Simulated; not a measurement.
A stack in vacuum: 4 layers of PtTe2, started at antiparallel, no shift (PtTe2 octahedral (1T); facing Te atop Te, which symmetry holds and which is mostly a maximum against sliding).

The numbers are results of PBE+D3(BJ) (plane waves to 420 eV, PAW), not measurements. No spin–orbit coupling; with elements this heavy it can move edges by tenths of an eV. Its k-point mesh 12×12×1, Fermi–Dirac width 0.05 eV. A dipole correction is on.

Problem. Predict its spacing.

Solution. The gap between facing atomic planes is 3.71, 3.55, 3.71 Å, the step of the vacuum level across the stack (top less bottom) comes out as 0.00 eV and the work functions of the lower and upper faces comes out as 4.31 and 4.31 eV.
